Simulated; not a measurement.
Results of dielectric-dependent PBEsol hybrid (plane waves, PAW) for GeSi₃ (model structure, P-4m2, No. 115, 4 atoms in the cell).

Numerical settings: plane-wave cutoff 460 eV, 6×6×6 k mesh, Fermi–Dirac smearing 0.01 eV, exact-exchange fraction 0.071 as found, scalar-relativistic PAW data made under PBE.

Cell (relaxed with PBEsol):

```yaml
crystal:
  lattice:
    - [3.87951, 0.00000, 0.00000]
    - [0.00000, 3.87951, 0.00000]
    - [0.00000, 0.00000, 5.48388]
  atoms:
    - { symbol: Si, position: [0.50000, 0.00000, 0.75516] }
    - { symbol: Si, position: [0.00000, 0.00000, 0.00000] }
    - { symbol: Si, position: [0.00000, 0.50000, 0.24484] }
    - { symbol: Ge, position: [0.50000, 0.50000, 0.50000] }
```

Task: Predict the band gap and smallest direct gap on the k points sampled.

Result: 
- band gap = 0.57 eV (on the SCF k mesh) (indirect)
- smallest direct gap on the k points sampled = 0.86 eV

Note: the relaxation could raise the start's symmetry but not lower it, so the cell can be a saddle point; cell and atoms aren't relaxed at this level (pressure -0.4 GPa).

Spin–orbit coupling is not included.

The computed numbers hold no vibrational or temperature effects.

Cost on a shared machine: around 17 core-minutes (rough).

A model structure was made by putting elements into a prototype or built by hand; it is no filed structure, need not be a known phase, and can be a saddle point held by its symmetry.

The program is a code for electronic structure.
